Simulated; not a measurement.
What biaxial strain +2.50 %, plane normal [111], relaxed out of plane does to Sn

The parent structure is Sn in the diamond structure (space group Fd-3m, No. 227; a = 6.656 Å; relaxed with 0.1 eV smearing). Axes: x, y, z lie along the cube axes.

The change: tensile biaxial strain of 2.50 % in the plane normal to [111], as in epitaxy on a mismatched substrate; the out-of-plane cell vector and the atoms relax.

Calculations: plane-wave PAW DFT at the PBE level (unnamed code 420 eV), no spin-orbit coupling. Settings: 15×15×15 k-points, 0.1 eV Fermi–Dirac smearing.

The volume per atom increases by 1.33 Å³ to 38.19 Å³ and the space group becomes R-3m (No. 166) (base: Fd-3m (No. 227)). The energy increases by 10 meV/atom and the pressure (mean of the normal stresses, compression positive) goes from zero to -1.2 GPa. The band gap remains zero and the out-of-plane strain comes out as -1.38 %. The ratio −ε⊥/ε∥ is 0.55 and the mean in-plane stress (compression positive) is -1.7 GPa.

Cost of the whole job for the changed cell (relaxation, final SCF and bands): around 120 core-seconds (rough).

No phonon test of stability was made.
